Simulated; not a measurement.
The reference is KNbO3 in the cubic perovskite structure (space group Pm-3m, No. 221; a = 4.027 Å).

Computed with PBE, no SOC, earlier PAW set.

Base values:

Lattice parameter a: 4.027 Å

The change: cell and atoms relaxed at a pressure of 15 GPa.

Problem. What does the calculation give for the mean gap deformation potential ΔEg/Δln V after the change?

Solution. The mean gap deformation potential ΔEg/Δln V is -2.0 eV.

Problem. Predict the new lattice parameter a.

Solution. The lattice parameter a falls by 0.0963 Å to 3.930 Å.

Load acts through the strain it causes; cell and atoms are relaxed under it. Whether these cells are dynamically stable was not tested. Competing high-pressure phases were not computed. Many cubic perovskites are stable only at high temperature; tilts and polar distortions were not tested. This is not the structure that KNbO3 has at room temperature and ambient pressure.
